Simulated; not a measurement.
Data:

```
W
1.0
   -1.58283     1.58283     1.59190
    1.58283    -1.58283     1.59190
    1.60097     1.60097    -1.59190
W
1
Direct
  0.00000   0.00000   0.00000
```

No spin polarisation.

Calculations: PBE, spin-orbit coupling left out. Settings: 29×29×29 k-points, 0.1 eV Fermi–Dirac smearing.

What is the computed band gap?

Zero.

Estimate the stress (xx, yy, zz, yz, xz, xy; compression positive).

(0.0, 0.0, 0.0, 0.0, 0.0, -1.6) GPa.

What is the computed space group?

Fmmm (No. 69).

The cells carry an imposed strain or load. Stability against distortions was not tested. All final runs are without spin polarisation. The cell was made from W in the bcc (W type) structure (space group Im-3m, No. 229) by this change: tensor shear ε_xy = +0.57 %.
